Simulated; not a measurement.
Consider a 32-atom cell of (Pb,Sn)(Se,Te) started in the rock salt structure, site fractions Pb 0.750, Sn 0.250, Se 0.375, Te 0.625, short-range order -0.06 among the nearest mixed sites of the first mixed sublattice (0 is random, a negative value favours unlike neighbours), space group P1 at the end. Its start:

```yaml
crystal:
  lattice:
    - [-6.39669, 6.39563, 6.39514]
    - [6.39671, -6.39537, 6.39491]
    - [6.39669, 6.39537, -6.39488]
  atoms:
    - { symbol: Sn, position: [0.01226, 0.23828, 0.74963] }
    - { symbol: Pb, position: [0.01121, 0.51092, 0.50205] }
    - { symbol: Pb, position: [0.01153, 0.76150, 0.27262] }
    - { symbol: Sn, position: [0.24027, 0.99151, 0.74980] }
    - { symbol: Pb, position: [0.01059, 0.01119, 0.99732] }
    - { symbol: Pb, position: [0.23068, 0.23959, 0.49344] }
    - { symbol: Pb, position: [0.24113, 0.49088, 0.24819] }
    - { symbol: Pb, position: [0.48914, 0.76144, 0.74994] }
    - { symbol: Pb, position: [0.25072, 0.75930, 0.98949] }
    - { symbol: Sn, position: [0.48834, 0.98781, 0.50134] }
    - { symbol: Pb, position: [0.48889, 0.23904, 0.22735] }
    - { symbol: Pb, position: [0.75963, 0.50799, 0.74972] }
    - { symbol: Sn, position: [0.48543, 0.48633, 0.99836] }
    - { symbol: Pb, position: [0.77141, 0.76311, 0.51063] }
    - { symbol: Pb, position: [0.75930, 0.00921, 0.25207] }
    - { symbol: Pb, position: [0.74801, 0.23917, 0.00710] }
    - { symbol: Te, position: [0.49985, 0.74981, 0.25006] }
    - { symbol: Se, position: [0.49377, 0.99990, 0.99381] }
    - { symbol: Te, position: [0.49058, 0.24075, 0.74990] }
    - { symbol: Te, position: [0.74805, 0.49987, 0.24788] }
    - { symbol: Te, position: [0.49762, 0.49997, 0.49781] }
    - { symbol: Te, position: [0.74799, 0.75039, 0.00228] }
    - { symbol: Te, position: [0.75196, 0.00414, 0.74777] }
    - { symbol: Se, position: [0.99985, 0.25023, 0.25016] }
    - { symbol: Te, position: [0.75207, 0.24584, 0.50186] }
    - { symbol: Te, position: [0.00216, 0.49579, 0.99815] }
    - { symbol: Se, position: [0.00772, 0.75739, 0.74988] }
    - { symbol: Te, position: [0.25232, 0.99989, 0.25227] }
    - { symbol: Se, position: [0.00609, 0.00501, 0.51119] }
    - { symbol: Se, position: [0.24931, 0.24859, 0.98968] }
    - { symbol: Te, position: [0.24799, 0.49529, 0.75255] }
    - { symbol: Se, position: [0.25409, 0.75988, 0.50569] }
```

The mixing enthalpy is taken against the end members in the rock salt type (which need not be the stable form of SnSe), relaxed in the same cell and mesh, weighted by the products of the site fractions, with SnSe and SnTe held in the symmetric form, which may not be a minimum.

Level of theory: PBE (plane waves to 420 eV, PAW). Spin–orbit coupling is left out; with elements this heavy it can move edges by tenths of an eV. Its k-point mesh 3×3×3, Fermi–Dirac width 0.01 eV.

| end member | weight | volume per atom (Å³) |
|---|---|---|
| PbSe | 0.281 | 30.14 |
| PbTe | 0.469 | 35.52 |
| SnSe | 0.094 | 27.82 |
| SnTe | 0.156 | 32.92 |

### Question
Predict the alloy's volume, bond lengths, mixing enthalpy and gap.

### Answer
The volume per atom comes out as 32.88 Å³. The Pb–Te bonds (within 1.22 times the sum of covalent radii) is 3.248 Å on average, from 3.196 to 3.336 (45) and the Pb–Se bonds (within 1.22 times the sum of covalent radii) comes out as 3.147 Å on average, from 3.107 to 3.215 (23; a few longer Pb–Se neighbours fall past this cutoff, so the mean over all of them is higher). The Sn–Te bonds (within 1.22 times the sum of covalent radii) is 3.212 Å on average, from 3.158 to 3.291 (15) and the Se–Sn bonds (within 1.22 times the sum of covalent radii) comes out as 3.098 Å on average, from 3.040 to 3.154 (9). The mixing enthalpy per site of the first mixed sublattice comes out as 36 meV. The departure of the mean lattice parameter from Vegard's line comes out as under 0.15 %, inside the noise of the relaxations and the PBE gap over the mesh and listed points off it comes out as 0.06 eV.
